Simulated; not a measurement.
# What pressure 5 GPa does to WO2

The reference is WO$_{2}$ in the rutile structure (space group P4_2/mnm, No. 136; a = 4.9549 Å, c = 2.6710 Å).

It is then changed as follows: cell and atoms relaxed at a pressure of 5 GPa.

Method: PBEsol, PAW, 420 eV (no spin-orbit coupling). Γ-centred 10×10×17 mesh, Fermi–Dirac width 0.05 eV.

```json
[
 {"quantity": "volume per atom", "base": "10.93 Å³", "changed": "10.76 Å³", "shift": "-0.17 Å³"},
 {"quantity": "density", "base": "10.93 g/cm³", "changed": "11.10 g/cm³", "shift": "+0.17 g/cm³"},
 {"quantity": "lattice parameter a", "base": "9.363 bohr", "changed": "9.319 bohr", "shift": "-0.0446 bohr"},
 {"quantity": "c/a ratio", "base": "0.539", "changed": "0.538", "shift": "-0.001"},
 {"quantity": "shortest interatomic distance", "base": "3.711 bohr", "changed": "3.690 bohr", "shift": "-0.021 bohr"},
 {"quantity": "band gap", "base": "zero", "changed": "zero", "shift": "–"}
]
```

Load acts through the strain it causes; cell and atoms are relaxed under it. No phonon test of stability was made. Competing high-pressure phases were not computed. No Hubbard U is applied, and correlation can decide whether such a compound is a metal. WO$_{2}$ is known as a monoclinic distortion of rutile, with W atoms paired along the chains. The six-atom cell used here has one W per chain repeat and cannot hold that pairing, so the undistorted rutile is an idealised structure. The base started in a different P2_1/c structure, also of six atoms, and relaxed to P4_2/mnm; this doesn't show that the paired phase is unstable. The final runs are not spin-polarised.
